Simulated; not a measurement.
The reference is Mg$_{2}$Sn (space group Fm-3m, No. 225).

```xyz
3
Lattice="0.0000 3.3807 3.3807 3.3807 0.0000 3.3807 3.3807 3.3807 0.0000" Properties=species:S:1:pos:R:3 pbc="T T T"
Sn     0.0000     0.0000     0.0000
Mg     1.6903     1.6903     1.6903
Mg     5.0710     5.0710     5.0710
```

The values are results of r2SCAN (PAW; 500 eV plane waves; no spin-orbit coupling), not measurements.

One change was made to it. Results:

The density goes up by 1.419 g/cm³ to 5.01 g/cm³; the band gap changes from 0.20 eV to zero; the shortest interatomic distance drops by 0.307 Å (2.928 Å → 2.621 Å).

Question: Which of these changes matches the shifts?
(A) pressure 30 GPa
(B) pressure 0.9 GPa
(C) pressure 4.5 GPa
(D) pressure 15 GPa

Answer: A, pressure 30 GPa. For comparison, the band gap in the other runs: pressure 0.9 GPa gives 0.23 eV; pressure 15 GPa gives 0.18 eV; pressure 4.5 GPa gives 0.33 eV.

Load acts through the strain it causes; cell and atoms are relaxed under it. Stability against distortions was not tested. Competing high-pressure phases were not computed.
